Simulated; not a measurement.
Take MgB$_{2}$ (space group P6/mmm, No. 191; relaxed with 0.1 eV smearing) as the base.

```yaml
crystal:
  lattice:
    - [3.07530, 0.00000, 0.00000]
    - [-1.53765, 2.66329, 0.00000]
    - [0.00000, 0.00000, 3.52482]
  atoms:
    - { symbol: Mg, position: [0.00000, 0.00000, 0.00000] }
    - { symbol: B, position: [0.66667, 0.33333, 0.50000] }
    - { symbol: B, position: [0.33333, 0.66667, 0.50000] }
```

Cartesian axes are those of the cell as printed.

Calculations: DFT with PBE, PAW potentials and a 420 eV plane-wave cutoff, spin-orbit coupling left out.

Strains are applied to the cell and any free atomic positions relax.

One change was made to it. Results:

```json
[
 {"quantity": "energy relative to the base (free energy F)", "base": "0 meV/atom", "after": "+2.5 meV/atom"},
 {"quantity": "band gap", "base": "zero", "after": "zero"}
]
```

Task: Which of these changes matches the shifts?
A. tensor shear ε_xz = +1.14 %
B. tensor shear ε_xz = +1.71 %
C. tensor shear ε_xz = +0.29 %

Result: B, tensor shear ε_xz = +1.71 %. For comparison, the energy relative to the base in the other runs: tensor shear ε_xz = +0.29 % gives +0.1 meV/atom; tensor shear ε_xz = +1.14 % gives +1.1 meV/atom.

Stability against distortions was not tested. All final runs are without spin polarisation.
